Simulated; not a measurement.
Start of a relaxation of (Zr,Sc)(O,F)O alloy cell ScZr3FO7 (baddeleyite start), prepared with a machine-learned potential:

```
CELL_PARAMETERS angstrom
      4.32832     5.26420     5.29807
     -4.33282     5.26680    -5.29697
     -6.12371     5.26866     5.30658
ATOMIC_POSITIONS crystal
  Zr 0.34977 0.37192 0.72557
  Zr 0.39341 0.88357 0.18721
  Zr 0.86839 0.38275 0.21345
  Zr 0.87297 0.86533 0.70694
  Zr 0.61807 0.61890 0.29817
  Zr 0.62962 0.12611 0.77402
  Sc 0.13169 0.62499 0.78747
  Zr 0.12263 0.12065 0.27680
  Zr 0.82061 0.57925 0.54506
  Sc 0.85098 0.10184 0.04163
  Zr 0.33540 0.57943 0.03308
  Zr 0.34330 0.07697 0.54884
  Zr 0.15549 0.40232 0.47208
  Sc 0.16052 0.91622 0.96046
  Zr 0.66102 0.41911 0.96816
  Sc 0.64806 0.92048 0.46640
  O  0.59030 0.37976 0.76689
  O  0.60396 0.88094 0.25529
  O  0.09443 0.38159 0.26767
  O  0.08765 0.88202 0.76963
  O  0.38921 0.61597 0.24365
  O  0.40299 0.11795 0.73441
  O  0.89893 0.61494 0.73395
  O  0.90284 0.12115 0.23498
  O  0.39765 0.36413 0.48679
  O  0.41635 0.86335 0.97317
  O  0.88815 0.36575 0.99202
  O  0.91035 0.85867 0.47967
  O  0.60085 0.64042 0.51967
  O  0.61006 0.13689 0.00437
  O  0.10669 0.64308 0.01836
  O  0.11774 0.13373 0.50374
  O  0.19338 0.48955 0.63822
  O  0.20512 0.98272 0.14308
  O  0.69715 0.50467 0.14028
  O  0.71349 0.99688 0.63517
  O  0.80582 0.51985 0.35823
  F  0.81150 0.00981 0.86005
  O  0.29647 0.50611 0.86423
  F  0.30577 0.99634 0.35937
  F  0.88342 0.83708 0.11407
  O  0.88245 0.34197 0.60705
  O  0.37735 0.84183 0.61166
  O  0.37946 0.33216 0.11532
  O  0.11288 0.15398 0.89623
  F  0.11973 0.66661 0.39042
  O  0.61604 0.16744 0.38747
  O  0.61990 0.66281 0.88957
```

Calculation: PBE (plane waves to 420 eV, PAW). Spin–orbit coupling is left out. Its k-point mesh 3×3×3, Fermi–Dirac width 0.01 eV.

Held fixed: nothing of the cell; free forces relaxed under 0.03 eV/Å.

Q: What does it relax into, and how much energy is released?

A: The energy falls by 0.147 eV, and the end has space group P1.

```
CELL_PARAMETERS angstrom
      4.30499     5.22062     5.27638
     -4.31799     5.23240    -5.27747
     -6.12352     5.23349     5.30327
ATOMIC_POSITIONS crystal
  Zr 0.34977 0.37154 0.72589
  Zr 0.39340 0.88401 0.18810
  Zr 0.86652 0.38135 0.21527
  Zr 0.87125 0.86453 0.70916
  Zr 0.61801 0.61865 0.29871
  Zr 0.63123 0.12801 0.77407
  Sc 0.13234 0.62685 0.78553
  Zr 0.12247 0.12153 0.27708
  Zr 0.82143 0.58002 0.54323
  Sc 0.85182 0.10169 0.04143
  Zr 0.33538 0.57935 0.03174
  Zr 0.34356 0.07694 0.54877
  Zr 0.15648 0.40273 0.47089
  Sc 0.16436 0.91568 0.96216
  Zr 0.66006 0.41952 0.96946
  Sc 0.64899 0.92046 0.46928
  O  0.59137 0.38084 0.76362
  O  0.60365 0.88029 0.25415
  O  0.09430 0.38207 0.26647
  O  0.08954 0.88289 0.76654
  O  0.38905 0.61491 0.24412
  O  0.40388 0.11619 0.73424
  O  0.89621 0.61302 0.73556
  O  0.90451 0.12124 0.23416
  O  0.39681 0.36273 0.48757
  O  0.41395 0.86233 0.97680
  O  0.88620 0.36389 0.99443
  O  0.90852 0.85843 0.48271
  O  0.60130 0.64024 0.51730
  O  0.60782 0.13747 0.00428
  O  0.10681 0.64121 0.01816
  O  0.11623 0.13514 0.50370
  O  0.18866 0.48313 0.64106
  O  0.19913 0.97776 0.14813
  O  0.68997 0.49484 0.14658
  O  0.70642 0.99065 0.64211
  O  0.80999 0.52564 0.35377
  F  0.81689 0.01494 0.85547
  O  0.30245 0.51233 0.85852
  F  0.31849 0.01043 0.35032
  F  0.88032 0.83438 0.10661
  O  0.88058 0.34053 0.60255
  O  0.37632 0.84143 0.60520
  O  0.37659 0.33161 0.11020
  O  0.11670 0.15628 0.89994
  F  0.12120 0.66903 0.39644
  O  0.61817 0.16800 0.39311
  O  0.62091 0.66322 0.89538
```
